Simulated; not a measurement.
Take a 16-atom supercell of C in the graphite type structure (space group P6_3/mmc, No. 194; a = 2.4650 Å, c = 6.7305 Å; layered, stacked along the Cartesian z axis) at its relaxed geometry as the base.

All numbers come from an electronic-structure code, PBE-D3(BJ), PAW, cutoff 420 eV, without spin-orbit coupling.

One neutral defect a cell, atoms relaxed at fixed cell.

One change was made to it. Results:

The largest displacement of a host atom from its site in the perfect cell amounts to 0.72 Å; the pressure goes from zero to 3.7 GPa.

### Question
Which change produced these results?
A. Li interstitial (started 1.73 Å from the nearest host atom)
B. B on a C site
C. Pb on a C site

### Answer
A, Li interstitial (started 1.73 Å from the nearest host atom). For comparison, the largest displacement of a host atom from its site in the perfect cell in the other runs: B on a C site gives 0.06 Å; Pb on a C site gives 1.71 Å. With Li, the displacement is mostly whole carbon layers sliding over each other, until Li sits between two facing hexagons; the bonds within the layers hardly change.

In so small a cell the defect repeats every few ångströms: this is an ordered compound, not a dilute defect. A case with no gap was solved on a k-mesh chosen for an insulator, which is coarse for it. All final runs are without spin polarisation.
